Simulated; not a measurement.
Base system: Ni in the fcc (Cu type) structure (space group Fm-3m, No. 225; a = 3.521 Å; ferromagnetic; relaxed with 0.1 eV smearing). Axes: x, y, z lie along the cube axes.

Level of theory: PBE, PAW, cutoff 420 eV, spin-orbit coupling left out, earlier PAW set.

Strains are applied to the cell and any free atomic positions relax; under biaxial strain the out-of-plane vector relaxes too.

One change was made to it. Results:

The shortest interatomic distance hardly moves (2.490 Å against 2.488 Å); the pressure (mean of the normal stresses, compression positive) goes from zero to -2.4 GPa.

Task: Name the change that was made.
A. biaxial strain +0.93 %, plane normal [111], relaxed out of plane
B. biaxial strain +2.50 %, plane normal [001], relaxed out of plane
C. biaxial strain +2.61 %, plane normal [001], relaxed out of plane

Result: A, biaxial strain +0.93 %, plane normal [111], relaxed out of plane. For comparison, the pressure in the other runs: biaxial strain +2.61 %, plane normal [001], relaxed out of plane gives -3.6 GPa; biaxial strain +2.50 %, plane normal [001], relaxed out of plane gives -3.4 GPa.

The magnetic state is the one reached from the starting moments; the real material's order can differ, and small cells can't hold many antiferromagnetic ones. Stability against distortions was not tested.
